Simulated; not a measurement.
A slab with vacuum along the third vector:

```yaml
crystal:
  lattice:
    - [3.84504, 0.00000, 0.00000]
    - [0.00000, 6.30583, 0.00000]
    - [0.00000, 0.00000, 27.50000]
  atoms:
    - { symbol: S, position: [0.50000, 0.38203, 0.29226] }
    - { symbol: Zn, position: [0.50000, 0.04627, 0.31685] }
    - { symbol: S, position: [0.00000, 0.86780, 0.33910] }
    - { symbol: Zn, position: [0.00000, 0.48361, 0.33380] }
    - { symbol: S, position: [0.00000, 0.36957, 0.41770] }
    - { symbol: Zn, position: [0.00000, 0.99570, 0.42122] }
    - { symbol: S, position: [0.50000, 0.86736, 0.46060] }
    - { symbol: Zn, position: [0.50000, 0.49166, 0.45812] }
    - { symbol: S, position: [0.50000, 0.36736, 0.53940] }
    - { symbol: Zn, position: [0.50000, 0.99166, 0.54188] }
    - { symbol: S, position: [0.00000, 0.86957, 0.58230] }
    - { symbol: Zn, position: [0.00000, 0.49570, 0.57878] }
    - { symbol: S, position: [0.00000, 0.36780, 0.66090] }
    - { symbol: Zn, position: [0.00000, 0.98361, 0.66620] }
    - { symbol: S, position: [0.50000, 0.88203, 0.70774] }
    - { symbol: Zn, position: [0.50000, 0.54627, 0.68315] }
```

Set-up: 16 atoms, S8Zn8, 11.1 Å thick at the start; mesh 7x4x1; 0.025 eV smearing; dipole correction on; all atoms relaxed; start symmetry kept, larger cells not searched; no spin, no spin-orbit, no U.

Problem. What is the computed electron affinity (the ionisation potential less the bulk band gap) (PBE)?

Solution. 3.99 eV

Problem. Predict the ionisation potential (bulk valence edge below the top vacuum level) from PBE.

Solution. 6.07 eV

Problem. Estimate the surface energy (mean of both faces) that PBE returns for this input.

Solution. 0.38 J/m^2
